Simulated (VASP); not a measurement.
**Li2Se: energy against strain**

Li2Se (antifluorite, Fm-3m, 17.624 Å³/atom and stress up to 0.23 GPa in the relaxed cell, cube axes along x, y and z) under an equal strain ε along x and y, with z held. PBEsol in VASP (plane waves, PAW), 600 eV, 10×10×10 Γ-centred mesh, Gaussian smearing 0.05 eV; ions are relaxed, or left where forces stay under 0.02 eV/Å, within the symmetry of each cell.

Here s stands for strain and y for E less E0.

```
strain (%)  E less E0 (meV/atom)
----------  --------------------
-1.50                       1.86
-1.00                       0.74
-0.50                       0.13
0.00                        0.00
0.50                        0.34
1.00                        1.15
1.50                        2.40
3.00                           ?
```

Taking a parabola for y over the 7 complete rows: Least squares gives y = -0.001 + 0.1893·s + 0.9471·s². Residuals (row less fit): 0.014, -0.017, -0.011, 0.001, 0.010, 0.015, -0.014; standard error 0.017 (degrees of freedom: 4). Twice the quadratic coefficient over the volume, 2 × 0.9471 meV × 10⁴ × 0.1602 / 17.624 Å³, is the elastic constants 2(C11 + C12) = 172 ± 1 GPa (± standard error of the fit, which holds the terms cut off).

Predict the withheld y at s = 3.00 from the fit, and compare with the calculation.

y = -0.001 + 0.1893 × 3.0 + 0.9471 × 3.0² = 9.091 meV/atom. The calculation gives 8.70 meV/atom, 0.391 meV/atom below the prediction (4.5 % of the calculated value). The row lies outside the fitted rows, so this is an extrapolation. From the scatter of the fitted rows alone, a prediction at this place has a standard error of 0.063 meV/atom, so the miss is 6.2 times that.

A polynomial of degree 3 through the 12 other runs of the series gives 8.69 there, so most of the miss is curvature that the fit leaves out. Rows are the converged runs of the series near zero and its far end, less any whose ions stayed unrelaxed beside relaxed ones; series whose fitted rows scatter by over a few per cent of the range, as at a crossing or softening among them, aren't shown in this form. Most that stay on the fit to the last digits aren't either.
